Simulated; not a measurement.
```
ZnS
1.0
    3.28065     0.00000     0.00000
   -1.64033     2.84113     0.00000
    0.00000     0.00000     5.77734
Zn S
2 2
Cartesian
  1.64033   0.94704   5.71631
  0.00000   1.89409   2.82764
  1.64033   0.94704   3.67303
  0.00000   1.89409   0.78435
```

No spin polarisation.

All numbers come from PBEsol, PAW, 420 eV (scalar-relativistic without spin-orbit coupling), earlier PAW set. k-mesh 10×10×6 (Γ-centred); smearing 0.05 eV (Fermi–Dirac).

**Question.** Predict the band gap, electron mass, valence-band top at Γ and width of the top valence band.

**Answer.** The band gap is 1.77 eV and the electron mass (principal values) is 0.27, 0.43, 0.43 mₑ (at K). The valence-band top at Γ (three highest levels, from the VBM) comes out as 0.00, 0.00, -0.84 eV. The width of the top valence band is 4.01 eV.

Load acts through the strain it causes; cell and atoms are relaxed under it. Effective masses come from finite differences of ±0.01 Å⁻¹. No phonon test of stability was made. Tetrahedral semiconductors of this kind turn to denser phases somewhere between about 1 and 50 GPa; those were not computed, so compressed cells here can lie past the real transition. The cell was made from ZnS in the wurtzite structure (space group P6_3mc, No. 186) by this change: pressure 60 GPa.
